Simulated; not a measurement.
System: antifluorite Na2S. Method: PBE-D3(BJ) (PAW).

Numerical settings: plane-wave cutoff 500 eV, 8×8×8 k mesh, gaussian smearing 0.02 eV, scalar-relativistic PAW data made under PBE.

Cell (relaxed at this level):

Na2S has the cubic space group Fm-3m (No. 225), the anti-fluorite structure, Pearson symbol cF12. Cell: a = b = c = 6.4408 Å, α = β = γ = 90.00°. Na on 8c is coordinated by 4 S at 2.789 Å (tetrahedral). S on 4a has 8 Na at 2.789 Å (cubic). (Neighbours: up to the widest gap in distance over summed covalent radii, below 1.35, at either atom; cation-cation and far metal-metal contacts left out.)
(The calculation used a cell of 3 atoms; values per cell refer to that cell.)

Task: Predict the band gap.

Result: 
- band gap: 2.64 eV (on the SCF k mesh)

Computed values are for the static lattice.

Cost on a shared machine: about 7 core-seconds (a rough figure).

The program is a first-principles code.
